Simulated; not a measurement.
Input:

```xyz
8
Lattice="4.0538 0.0000 0.0000 0.0000 5.7330 0.0000 0.0000 0.0000 21.0808" Properties=species:S:1:pos:R:3 pbc="T T T"
Se     3.0404     2.8376     7.3207
Zn     1.0135     1.7155     8.0097
Se     5.0673     5.6126     9.5908
Zn     3.0404     4.1669     9.3797
Se     7.0942     8.4791    11.4899
Zn     5.0673     7.0334    11.7010
Se     9.1212    11.4371    13.7601
Zn     7.0942    10.3150    13.0711
```

No spin polarisation.

Computed with PBE (PAW; 420 eV plane waves; scalar-relativistic without spin-orbit coupling). Γ-centred 8×6×1 mesh, Fermi–Dirac width 0.05 eV. The cell is a slab with vacuum along z.

Predict the layer's space group and gap character.

The layer's space group (with vacuum) is Pmn2_1 (No. 31) and the gap character is direct at Γ.

Whether these cells are dynamically stable was not tested. The cell was made from ZnSe in the zinc blende structure (space group F-43m, No. 216) by this change: a free-standing slab of 4 layers (8 atoms, 2 a layer) is cut normal to [110], with 15 Å of vacuum and the in-plane cell held at bulk.
